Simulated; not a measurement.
**Ca(OH)2 (P-3m1, No. 164)**

The numbers are results of PBE (PAW), not measurements.

Settings: plane-wave cutoff 500 eV, scalar-relativistic PAW data made under PBE.

Cell (relaxed at this level):

```
CaH2O2
1.0
    3.62263     0.00000     0.00000
   -1.81132     3.13729     0.00000
    0.00000     0.00000     5.00168
Ca H O
1 2 2
Direct
  0.00000   0.00000   0.00000
  0.66667   0.33333   0.57724
  0.33333   0.66667   0.42276
  0.66667   0.33333   0.77127
  0.33333   0.66667   0.22873
```

```
Item                                   Result
------------------------------  -------------
volume per atom                 11.37 Å³/atom
equilibrium lattice constant a        3.623 Å
c axis length                         5.002 Å
```

Note: the relaxation could not lower the start's symmetry, so the cell can be a saddle point above a distorted one.

The computed numbers hold no vibrational or temperature effects.

It cost roughly 30 core-seconds of CPU time.

The program is an electronic-structure code.
